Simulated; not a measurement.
The reference is GeI2 in the CdI2 type structure (space group P-3m1, No. 164; a = 4.214 Å, c = 6.844 Å; a model cell). Axes: x lies along a and z along c of the hexagonal cell.

Calculations: PBE-D3(BJ) (plane waves to 420 eV, PAW, scalar-relativistic without spin-orbit coupling).

Now apply this change: an isotropic linear strain of +1.95 %; the atoms relax in the strained cell.

Task: Predict the stress tensor and what it implies for the stiffness.

Result: Stress of the strained cell less that of the base (GPa, compression positive):
```
  -1.02    0.00    0.00
   0.00   -1.02    0.00
   0.00    0.00   -0.53
```

Then B = −ΔP/(ΔV/V₀) with ΔV/V₀ = 0.0596 gives secant stiffness values (nonlinear terms included at this strain): B (at held cell shape, above the free-shape value) ≈ 14 GPa.

As a check, the harmonic strain energy −½ V₀ Δσ:ε is 5.5 meV/atom; the computed energy rise is 6.0 meV/atom.

Whether these cells are dynamically stable was not tested.

The program is a first-principles code.
